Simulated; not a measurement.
Cell and atoms of amorphous Si12Sb12Te36:

```
CELL_PARAMETERS angstrom
     12.58293     0.34952     0.43767
      0.34952    11.89652     0.63850
      0.43767     0.63850    12.28041
ATOMIC_POSITIONS crystal
  Si 0.24525 0.07172 0.87339
  Si 0.74326 0.32829 0.56069
  Si 0.36069 0.68250 0.55732
  Si 0.35916 0.79628 0.86347
  Si 0.03761 0.87186 0.88601
  Si 0.74822 0.27969 0.38303
  Si 0.28772 0.87489 0.12524
  Si 0.08186 0.16624 0.91124
  Si 0.41350 0.09545 0.93329
  Si 0.05553 0.44967 0.15014
  Si 0.41695 0.01392 0.11464
  Si 0.20980 0.88757 0.94934
  Sb 0.21626 0.52260 0.58532
  Sb 0.78329 0.04284 0.24276
  Sb 0.16255 0.01650 0.24813
  Sb 0.28924 0.54940 0.20783
  Sb 0.67641 0.33066 0.82249
  Sb 0.94608 0.79125 0.55115
  Sb 0.57359 0.31000 0.12915
  Sb 0.24169 0.83222 0.66294
  Sb 0.46802 0.21431 0.62353
  Sb 0.54968 0.72537 0.28134
  Sb 0.67466 0.65148 0.66736
  Sb 0.95549 0.86846 0.23377
  Te 0.96687 0.06674 0.78833
  Te 0.57187 0.44568 0.60553
  Te 0.71223 0.15791 0.00677
  Te 0.69262 0.13964 0.67448
  Te 0.73943 0.42626 0.21537
  Te 0.31657 0.35180 0.45914
  Te 0.11467 0.61664 0.40057
  Te 0.90429 0.36743 0.65913
  Te 0.82606 0.62934 0.86202
  Te 0.06734 0.69596 0.77805
  Te 0.01846 0.14530 0.11064
  Te 0.22596 0.14890 0.67080
  Te 0.90959 0.40729 0.02181
  Te 0.91767 0.15307 0.39185
  Te 0.10094 0.95953 0.52093
  Te 0.82536 0.57705 0.49565
  Te 0.34917 0.14791 0.25326
  Te 0.75905 0.94836 0.46981
  Te 0.32037 0.78728 0.33645
  Te 0.48359 0.47258 0.34447
  Te 0.60749 0.92733 0.13752
  Te 0.80802 0.68994 0.27160
  Te 0.01702 0.38955 0.35669
  Te 0.50440 0.94118 0.82133
  Te 0.09645 0.65718 0.10873
  Te 0.78596 0.84491 0.73390
  Te 0.58340 0.16986 0.37846
  Te 0.42388 0.69953 0.05765
  Te 0.44631 0.30166 0.87758
  Te 0.62118 0.51690 0.96949
  Te 0.23532 0.37189 0.07085
  Te 0.55045 0.80137 0.49650
  Te 0.40862 0.61845 0.76750
  Te 0.87930 0.83551 0.02611
  Te 0.08605 0.37885 0.85241
  Te 0.37567 0.01804 0.54111
```

These are PBE-D3(BJ), scalar-relativistic without spin-orbit coupling, PAW (unnamed code default set, large-core Te) (plane waves to 420 eV) values and carry that method's errors. Neutral PBE cell, which sets geometry, pressure and energy: sampling: a 2×2×2 Γ-centred mesh; Fermi-Dirac width 0.05 eV; no spin polarisation.

Preparation: random packing, a CHGNet melt and quench, and a DFT relaxation. The hot cell started wider than the set density and was brought back towards it in steps. It is the lowest in DFT energy of 3 quenches. It is a model cell: composition and starting density were chosen by hand, and all elements were melted together. The geometry includes D3(BJ) dispersion. Its density started from a set value of 5.51 and ended at 5.80 g/cm³. Cooling (nominally 79 K/ps over its main leg) ran many orders faster than in experiment, which tends to leave more defects and strain. Values belong to this one cell and scatter from quench to quench. Volume and shape were free in the relaxation.

Q: Give the pressure and the spacing of the highest filled and lowest empty levels.

A: 
```yaml
Pressure on a 2×2×2 Γ-centred mesh: 0.25 GPa
Largest force and stress component on that mesh (the relaxation ran on one k-point at (1/4, 1/4, 1/4)): 0.28 eV/Å and 0.3 GPa
Gap on a 2×2×2 Γ-centred mesh (PBE): within the smearing (under twice its width)
```

The levels at the Fermi energy are partly filled. A closed spacing in one fast-quenched cell at PBE doesn't show the material to be a metal.

Neighbours within Si-Si 2.64 Å, Si-Sb 3.08 Å, Si-Te 3.04 Å, Sb-Sb 3.34 Å, Sb-Te 3.26 Å, Te-Te 3.31 Å count as bonded.
